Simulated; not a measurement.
## VN (P6_3/mmc): resistivity and electron-phonon coupling

Data:

```
CELL_PARAMETERS angstrom
      2.71758     0.00000     0.00000
     -1.35879     2.35349     0.00000
      0.00000     0.00000     5.25948
ATOMIC_POSITIONS crystal
  V  0.00000 0.00000 0.00000
  V  0.00000 0.00000 0.50000
  N  0.66667 0.33333 0.75000
  N  0.33333 0.66667 0.25000
```

Level of theory: PBEsol, DFPT electron-phonon coupling, linearised Boltzmann equation (plane waves, PAW, scalar-relativistic). Cell: relaxed with this functional, without spin-orbit coupling.

The resistivity at 300 K is 25 (x), 25 (y), 26 (z) μΩ·cm and the resistivity at 77 K is 0.91 (x), 0.91 (y), 0.88 (z) μΩ·cm. The electron mean free path at 300 K (weighted by the current that each state carries) is 5.1 (x), 5.1 (y), 5.8 (z) nm.

A metal at this level (no band gap). Only scattering by harmonic phonons is included (no impurities, grain boundaries, electron-electron scattering or thermal expansion). Spin-orbit coupling is left out. Halving the electron mesh (36x36x16) moves the resistivity by up to 12 % at 300 K, the mean free path by up to 8 %. Smearing 0.20 eV; phonons on a 6x6x3 q mesh, which this run doesn't test and which matters most at low temperature.

VN (P6_3/mmc) is not the form stable at room temperature and pressure; it is a metastable, high-pressure, high- or low-temperature or hypothetical form. Treated as nonmagnetic (a ferromagnetic start lost its moment, other orders weren't tried): VN (P6_3/mmc).
